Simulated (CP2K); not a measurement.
Worked example: self-consistent single point of a (001) slab of Lu (cut from a parent of space group no. 194; 2 atoms in the cell) in CP2K.

Method: PBE, GPW, DZVP-MOLOPT-SR-GTH basis, GTH-PBE potentials (GTH_POTENTIALS) in CP2K.

The change in words: vacuum of 6 angstrom (first run: 14 Å); SURFACE_DIPOLE_CORRECTION: default → T. Reference geometry:
```
CELL_PARAMETERS angstrom
      3.48250     0.00000     0.00000
     -1.74125     3.01593     0.00000
      0.00000     0.00000    16.76120
ATOMIC_POSITIONS crystal
  Lu 0.66667 0.33333 0.58237
  Lu 0.33333 0.66667 0.41763
```

Reference input (self-consistent single point, DFT PBE, GPW, DZVP-MOLOPT-SR-GTH basis, GTH-PBE potentials (GTH_POTENTIALS)): CUTOFF = 500 Ry; REL_CUTOFF = 40 Ry; SMEAR/METHOD = FERMI_DIRAC; ELECTRONIC_TEMPERATURE = 1160.45 K; KPOINTS/SCHEME = MONKHORST-PACK 5 5 1; XC_FUNCTIONAL = PBE; Lu/BASIS_SET = DZVP-MOLOPT-SR-GTH-q25; Lu/POTENTIAL = GTH-PBE-q25; METHOD = GPW; EPS_DEFAULT = 1e-10; NGRIDS = 5; SCF_GUESS = ATOMIC. This run's input differs from it in these lines:

```diff
@@ -11,2 +11,4 @@
     POTENTIAL_FILE_NAME GTH_POTENTIALS
+    SURFACE_DIPOLE_CORRECTION T
+    SURF_DIP_DIR Z
     &QS
@@ -65,3 +67,3 @@
       B -1.74125000 3.01593300 0.00000000
-      C 0.00000000 0.00000000 16.76120100
+      C 0.00000000 0.00000000 8.76120700
       PERIODIC XYZ
@@ -69,4 +71,4 @@
     &COORD
-      Lu       1.74125174     1.00530999     9.76120387
-      Lu      -0.00000174     2.01062301     6.99999713
+      Lu       1.74125174     1.00530999     5.76120326
+      Lu      -0.00000174     2.01062301     3.00000374
     &END COORD
```

Log, with long lists cut:

```
 SCF WAVEFUNCTION OPTIMIZATION

  Step     Update method      Time    Convergence         Total energy    Change

 *******************************************************************************
 *   ___                                                                       *
 *  /   \                                                                      *
 * [ABORT]                                                                     *
 *  \___/       Dipole correction needs more vacuum space above the surface    *
 *    |                                                                        *
   [... lines left out ...]
 * / \                                                    surface_dipole.F:207 *
 *******************************************************************************

 ===== Routine Calling Stack =====

            9 calc_dipsurf_potential
            8 qs_ks_build_kohn_sham_matrix
            7 rebuild_ks_matrix
            6 qs_ks_update_qs_env
            5 scf_env_do_scf_inner_loop
            4 scf_env_do_scf
            3 qs_energies
            2 qs_forces
            1 CP2K
Abort(1) on node 0 (rank 0 in comm 0): application called MPI_Abort(MPI_COMM_WORLD, 1) - process 0
```

The program stopped with an error. 

The starting cell has typed, rounded lattice constants, without a prior relaxation at this level. The slab is cut from that crystal, and its faces are unrelaxed. Its lattice was rescaled by up to half a per cent. Values carry the incompleteness of an atom-centred basis.
